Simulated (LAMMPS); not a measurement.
Dislocation glide with the stress varied; first case: a periodic row of edge dislocations in Ni (fcc), 141 Å apart on the (111) plane, under a shear stress of 50 MPa at 300 K (20340 atoms).

Model: classical MD, pair style eam, the elements' _smf7.eam files (smf7); code LAMMPS.

| stress (MPa) | speed | drag |
|---|---|---|
| 50 | 820 ± 10 m/s | 1.5e-5 Pa s |
| 100 | 1683 ± 7 m/s | 1.5e-5 Pa s |
| 200 | 1880 ± 2 m/s | 2.7e-5 Pa s |

The drag is τ b / v. It is the same at 50 and 100 MPa, where speed grows about in proportion to stress, but higher at 200 MPa, where speed levels off, so the value at 200 MPa is not the low-speed coefficient.

Uncertainties are statistical and leave out the potential's own error.
